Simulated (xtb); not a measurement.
xtb 6.7.1, GFN2-xTB: Ba(NMe2)(amdMe)(dme) (CC1[N](C)[Ba]2([N](C)C)(<-[N]=1C)<-[O](C)CC[O]->2C), 41 atoms. The geometry is a generated start, not checked to be a minimum at this level.

```json
{
 "run_flags": "--grad",
 "method": "GFN2-xTB",
 "--acc": "1 (default)",
 "--etemp (K)": "300 (default)",
 "basis_functions": "95",
 "valence_electrons": "94"
}
```

One run each on 1 thread. Values of broydamp tried: 0.02, 0.05, 0.1, 0.2, 0.4 (default), 0.6, 0.8, 1.

Q: How does the count of SCC iterations change with broydamp, and where is it least?

A: Fewest SCC iterations: 0.2 with 19. The count rises to 37 at 0.02. All converge to one solution.

```csv
broydamp,SCC iterations,end
0.02,37,same solution
0.05,27,same solution
0.1,21,same solution
0.2,19,same solution
0.4 (default),21,same solution
0.6,23,same solution
0.8,23,same solution
1,25,same solution
```
